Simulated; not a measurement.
The reference is NiO in the rock salt structure (space group Fm-3m, No. 225; a = 4.216 Å; ferromagnetic). Axes: x, y, z lie along the cube axes.

Calculations: PBE (PAW; 420 eV plane waves; no SOC).

Base values:

```
Item                                   Value
-----------------------------  -------------
Largest site moment                  1.45 μB
Shortest interatomic distance        2.108 Å
Band gap                                zero
Magnetic state                 ferromagnetic
```

Perturbation: a free-standing slab of 2 layers (4 atoms, 2 a layer) is cut normal to the z axis, with 15 Å of vacuum and the in-plane cell held at bulk.

What happens to the largest site moment, shortest interatomic distance, excess energy per area of both faces, band gap and magnetic state?

The largest site moment falls by 0.06 μB to 1.39 μB; the shortest interatomic distance drops by 0.052 Å to 2.056 Å; the excess energy per area of both faces (slab less bulk energy over the cell's area: twice a surface energy) amounts to 1.1 J/m² (uncertain by up to 0.07 J/m²); the band gap stays zero; the magnetic state remains ferromagnetic.

Slab and bulk use different k-meshes, which limits the precision of the excess energy. Stability against distortions was not tested. No Hubbard U is applied and the magnetic state is the run's own (NiO ferromagnetic); small cells can't hold the antiferromagnetic order that many such compounds have, so gaps and moments can be off. In its common phase, real NiO is an antiferromagnetic insulator at low temperature.
